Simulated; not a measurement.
Consider this model of amorphous Si16La2O35 on rock-salt TiN (001). Atoms 1 to 64 are the crystal's; the lateral cell is the crystal's, and c was relaxed. No test for moments was run.

```yaml
crystal:
  lattice:
    - [8.49380, 0.00000, 0.00000]
    - [0.00000, 8.49380, 0.00000]
    - [0.00000, 0.00000, 19.63283]
  atoms:
    - { symbol: N, position: [0.25233, 0.98369, 0.02050] }
    - { symbol: N, position: [0.00426, 0.22746, 0.00762] }
    - { symbol: N, position: [0.25188, 0.48078, 0.01754] }
    - { symbol: N, position: [0.00633, 0.72923, 0.02038] }
    - { symbol: N, position: [0.75434, 0.98258, 0.02482] }
    - { symbol: N, position: [0.50319, 0.23561, 0.02321] }
    - { symbol: N, position: [0.75410, 0.48017, 0.02192] }
    - { symbol: N, position: [0.50537, 0.73136, 0.01570] }
    - { symbol: N, position: [0.25017, 0.23137, 0.12570] }
    - { symbol: N, position: [0.00055, 0.98029, 0.12739] }
    - { symbol: N, position: [0.25178, 0.73128, 0.12337] }
    - { symbol: N, position: [0.00043, 0.48077, 0.12609] }
    - { symbol: N, position: [0.74922, 0.23121, 0.12888] }
    - { symbol: N, position: [0.50004, 0.98150, 0.12462] }
    - { symbol: N, position: [0.74944, 0.73091, 0.12676] }
    - { symbol: N, position: [0.49923, 0.48181, 0.12669] }
    - { symbol: N, position: [0.24662, 0.98114, 0.23643] }
    - { symbol: N, position: [0.99633, 0.23058, 0.23652] }
    - { symbol: N, position: [0.24541, 0.48103, 0.23742] }
    - { symbol: N, position: [0.99591, 0.73079, 0.23871] }
    - { symbol: N, position: [0.74547, 0.97940, 0.23981] }
    - { symbol: N, position: [0.49542, 0.23021, 0.23920] }
    - { symbol: N, position: [0.74470, 0.48239, 0.23952] }
    - { symbol: N, position: [0.49682, 0.73042, 0.23745] }
    - { symbol: N, position: [0.24180, 0.22925, 0.34300] }
    - { symbol: N, position: [0.99155, 0.97704, 0.34657] }
    - { symbol: N, position: [0.24232, 0.73398, 0.34184] }
    - { symbol: N, position: [0.98772, 0.48304, 0.34171] }
    - { symbol: N, position: [0.74642, 0.23151, 0.34407] }
    - { symbol: N, position: [0.49116, 0.97728, 0.34249] }
    - { symbol: N, position: [0.71097, 0.71127, 0.38917] }
    - { symbol: N, position: [0.49157, 0.47989, 0.34122] }
    - { symbol: Ti, position: [0.00308, 0.96468, 0.02653] }
    - { symbol: Ti, position: [0.26290, 0.23302, 0.02624] }
    - { symbol: Ti, position: [0.00465, 0.49227, 0.02674] }
    - { symbol: Ti, position: [0.26296, 0.73384, 0.01330] }
    - { symbol: Ti, position: [0.50449, 0.98791, 0.01438] }
    - { symbol: Ti, position: [0.74405, 0.23548, 0.02820] }
    - { symbol: Ti, position: [0.50083, 0.47836, 0.02633] }
    - { symbol: Ti, position: [0.74860, 0.73015, 0.02167] }
    - { symbol: Ti, position: [0.00001, 0.22916, 0.13092] }
    - { symbol: Ti, position: [0.25295, 0.97875, 0.12897] }
    - { symbol: Ti, position: [0.00184, 0.73141, 0.13031] }
    - { symbol: Ti, position: [0.24993, 0.48486, 0.12814] }
    - { symbol: Ti, position: [0.50016, 0.22815, 0.13033] }
    - { symbol: Ti, position: [0.74733, 0.97869, 0.13053] }
    - { symbol: Ti, position: [0.49926, 0.73422, 0.12873] }
    - { symbol: Ti, position: [0.74936, 0.48391, 0.13041] }
    - { symbol: Ti, position: [0.99306, 0.98069, 0.23430] }
    - { symbol: Ti, position: [0.24983, 0.23382, 0.23212] }
    - { symbol: Ti, position: [0.99796, 0.48071, 0.23299] }
    - { symbol: Ti, position: [0.24767, 0.72837, 0.23233] }
    - { symbol: Ti, position: [0.49855, 0.98263, 0.23499] }
    - { symbol: Ti, position: [0.74255, 0.22933, 0.23459] }
    - { symbol: Ti, position: [0.49216, 0.47805, 0.23343] }
    - { symbol: Ti, position: [0.74500, 0.73149, 0.22974] }
    - { symbol: Ti, position: [0.99681, 0.23061, 0.33631] }
    - { symbol: Ti, position: [0.24357, 0.98395, 0.33599] }
    - { symbol: Ti, position: [0.00781, 0.73046, 0.33959] }
    - { symbol: Ti, position: [0.24234, 0.47628, 0.34814] }
    - { symbol: Ti, position: [0.48629, 0.23144, 0.35042] }
    - { symbol: Ti, position: [0.74182, 0.99120, 0.34371] }
    - { symbol: Ti, position: [0.48307, 0.72799, 0.33869] }
    - { symbol: Ti, position: [0.74166, 0.47514, 0.34096] }
    - { symbol: Si, position: [0.94680, 0.20616, 0.54994] }
    - { symbol: Si, position: [0.89049, 0.84444, 0.86912] }
    - { symbol: Si, position: [0.75233, 0.06442, 0.76259] }
    - { symbol: Si, position: [0.14872, 0.47026, 0.51577] }
    - { symbol: Si, position: [0.35245, 0.71924, 0.56263] }
    - { symbol: Si, position: [0.97969, 0.18959, 0.92099] }
    - { symbol: Si, position: [0.21375, 0.72998, 0.82944] }
    - { symbol: Si, position: [0.30539, 0.90549, 0.69171] }
    - { symbol: Si, position: [0.05827, 0.88641, 0.58901] }
    - { symbol: Si, position: [0.67333, 0.76882, 0.47276] }
    - { symbol: Si, position: [0.82617, 0.64481, 0.55945] }
    - { symbol: Si, position: [0.55248, 0.14204, 0.65220] }
    - { symbol: Si, position: [0.60635, 0.20809, 0.88467] }
    - { symbol: Si, position: [0.63077, 0.14026, 0.49592] }
    - { symbol: Si, position: [0.96020, 0.30119, 0.70297] }
    - { symbol: Si, position: [0.67121, 0.48805, 0.68798] }
    - { symbol: La, position: [0.54751, 0.65174, 0.85421] }
    - { symbol: La, position: [0.30430, 0.30031, 0.79062] }
    - { symbol: O, position: [0.12983, 0.94160, 0.66227] }
    - { symbol: O, position: [0.84122, 0.44447, 0.72318] }
    - { symbol: O, position: [0.96777, 0.54205, 0.52321] }
    - { symbol: O, position: [0.52777, 0.04940, 0.91527] }
    - { symbol: O, position: [0.89947, 0.25017, 0.62711] }
    - { symbol: O, position: [0.29419, 0.85730, 0.77248] }
    - { symbol: O, position: [0.27936, 0.54099, 0.57034] }
    - { symbol: O, position: [0.55240, 0.11090, 0.57134] }
    - { symbol: O, position: [0.70084, 0.55414, 0.60971] }
    - { symbol: O, position: [0.02404, 0.74521, 0.82897] }
    - { symbol: O, position: [0.58281, 0.59457, 0.74322] }
    - { symbol: O, position: [0.11462, 0.28231, 0.52751] }
    - { symbol: O, position: [0.20062, 0.82676, 0.53877] }
    - { symbol: O, position: [0.97445, 0.99056, 0.91172] }
    - { symbol: O, position: [0.77859, 0.73325, 0.91491] }
    - { symbol: O, position: [0.61920, 0.17472, 0.80101] }
    - { symbol: O, position: [0.39847, 0.78533, 0.63979] }
    - { symbol: O, position: [0.78987, 0.23977, 0.91170] }
    - { symbol: O, position: [0.79367, 0.24590, 0.50217] }
    - { symbol: O, position: [0.22263, 0.49958, 0.44229] }
    - { symbol: O, position: [0.68645, 0.02766, 0.68677] }
    - { symbol: O, position: [0.11488, 0.26230, 0.87512] }
    - { symbol: O, position: [0.38970, 0.08071, 0.69006] }
    - { symbol: O, position: [0.14156, 0.34139, 0.70600] }
    - { symbol: O, position: [0.68869, 0.96692, 0.46472] }
    - { symbol: O, position: [0.56257, 0.32578, 0.67507] }
    - { symbol: O, position: [0.50531, 0.22341, 0.44723] }
    - { symbol: O, position: [0.49109, 0.73898, 0.50534] }
    - { symbol: O, position: [0.29355, 0.75988, 0.90377] }
    - { symbol: O, position: [0.51362, 0.37740, 0.88741] }
    - { symbol: O, position: [0.92031, 0.15381, 0.75662] }
    - { symbol: O, position: [0.92438, 0.76068, 0.61079] }
    - { symbol: O, position: [0.28266, 0.56170, 0.80648] }
    - { symbol: O, position: [0.97125, 0.01824, 0.54405] }
    - { symbol: O, position: [0.77058, 0.90576, 0.80855] }
```

Computed with PBE, scalar-relativistic without spin-orbit coupling (plane waves to 420 eV, PAW).

The film was packed at random, melted and quenched on the CHGNet potential while the crystal's atoms were held, annealed with the faces free, and all was then relaxed with DFT. O and N atoms were pushed apart under 1.9 Å during the dynamics, to hinder bonds among them. The hot cell started wider than the set density and was brought back towards it in steps. It is the lowest in DFT energy of 8 quenches. It is a model cell: composition and starting density were chosen by hand. No dispersion term was used.

Cut-offs for bonds: N-N 1.70 Å, N-Ti 2.82 Å, N-Si 2.18 Å, N-La 3.06 Å, N-O 1.64 Å, Ti-Ti 3.12 Å, Ti-Si 2.78 Å, Ti-La 3.54 Å, Ti-O 2.49 Å, Si-Si 2.60 Å, Si-La 3.20 Å, Si-O 1.92 Å, La-La 3.96 Å, La-O 3.00 Å, O-O 1.58 Å. Two cations that share two anions don't count as bonded, nor two that share one unless they lie closer than Ti-Ti 3.04 Å, Ti-Si 2.71 Å, Ti-La 3.45 Å, Si-Si 2.38 Å, Si-La 3.11 Å, La-La 3.85 Å.

Task: Which bonds join crystal and film, and how many per nm² of interface (two interfaces a cell)?

Result: Ti-O: 8 (5.5 per nm²), N-Si: 2 (1.4 per nm²).

Task: Give the coordination and bond lengths of the film's atoms.

Result: 
The mean coordination of Si by anions comes out as 3.88 (2 with 3, 14 with 4); 2 close contacts or bonds to cations besides, the mean coordination of La by anions is 5.50 (1 with 5, 1 with 6) and the mean coordination of O is 2.26 (26 with 2, 9 with 3). The mean Si-O bond comes out as 1.639 Å (spread 0.027 Å, 60 counted) and the mean La-O bond comes out as 2.485 Å (spread 0.223 Å, 11 counted). The mean Si-Si bond is 2.386 Å (spread 0.000 Å, 1 counted), the bond angle at Si is mean 109.4°, spread 5.4° and the bond angle at La is mean 102.7°, spread 29.7°. The bond angle at O is mean 126.9°, spread 20.7°.

Task: How many Si atoms have 0, 1, 2, 3 and 4 or more oxygen neighbours?

Result: 2: 1, 3: 2, 4: 13.
